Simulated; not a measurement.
Consider a (110) superlattice of 3 layers of MgO and 9 of ZnO (both in the rock salt type), in-plane lattice that of ZnO; the cell holds Mg3O12Zn9 (ZnO held in this type, which need not be the stable form).

Level of theory: PBE (plane waves to 420 eV, PAW). Spin–orbit coupling is left out; PBE gaps are too small against experiment. Its k-point mesh 8×6×2, Fermi–Dirac width 0.01 eV.

**Question.** Predict its period and gap.

**Answer.** 
- period = 18.24 Å
- in-plane lattice vector = 3.062 Å
- strain of bulk MgO held on this lattice, in plane and along the normal = +1.80 %, then -0.65 %
- PBE gap of the superlattice over the mesh and listed points off it = 1.20 eV
